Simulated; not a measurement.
Quick settings and what they miss: Cl (P1, 4 atoms in the cell)

Self-consistent single point.

```
Cl
1.0
    2.24000    -3.12000     0.00000
    2.24000     3.12000     0.00000
    0.00000     0.00000     8.26000
Cl
4
Direct
  0.88859   0.86620   0.89153
  0.61567   0.62196   0.40214
  0.38501   0.36932   0.59983
  0.11074   0.14253   0.10650
```

Method: PBE, harder PAW files (source: dft) (plane waves).

Base settings: basis.ecutwfc = 660 eV; kpoints.mp_grid.grid = 5 5 2; hamiltonian.xc = pbe; hamiltonian.pseudopotentials = {kind: paw, source: dft}; scf.occupations.method = gaussian; scf.occupations.width = 0.05 eV.

Tight run (finer mesh or higher cutoff; not a proven limit): basis.ecutwfc: 660 eV → 925 eV; kpoints.mp_grid.grid: 5 5 2 → 7 7 3; scf.convergence.dr2_threshold: default (1e-07 eV) → 1e-09 eV. It gave top of the valence band (on the code's own zero) 0.51 eV; gap on the k-point mesh 2.10 eV; pressure 0.54 GPa; largest force (vector length) 1.122 eV/Å.

Quick runs, as changes from the base:
- A: the base itself
- B: basis.ecutwfc: 660 eV → 330 eV; kpoints.mp_grid.grid: 5 5 2 → 4 4 4; scf.occupations.method: gaussian → fermi_dirac; scf.occupations.width: 0.05 eV → 0.136 eV
- C: basis.ecutwfc: 660 eV → 530 eV; kpoints.mp_grid.grid: 5 5 2 → 2 2 2; scf.occupations.method: gaussian → methfessel_paxton; scf.occupations.width: 0.05 eV → 0.5 eV

Energies are extrapolated to zero smearing width, which holds to low order in the width alone.

Gaps are read on each run's own mesh, which may miss the band edges.

The count of work is k-points × plane waves × bands × iterations; it is no time. 

Pressures in the table are the program's without its Pulay estimate, at a fixed set of plane waves; the tight run's value above holds the estimate.

The starting cell has typed, rounded lattice constants, without a prior relaxation at this level. Its atoms were displaced at random from the sites of space group no. 64. In the base run, forces exceed 1 eV/Å.

```tsv
run	energy less tight (meV/atom)	pressure less tight (GPa)	largest miss in a force vector (eV/Å)	gap on the mesh less tight (eV)	count of work / tight
A	0.2	0.00	0.002	0.009	0.17
B	17.6	-0.05	0.128	-0.035	0.083
C	23.7	0.22	0.212	-0.054	0.054
```

Among the runs at the tight run's level, the energy misses run from 0.2 to 23.7 meV/atom.

Left out of this page: 5 runs of the series outside the window shown, repeating another row's setting, or not comparable.

Keys are those of the program.
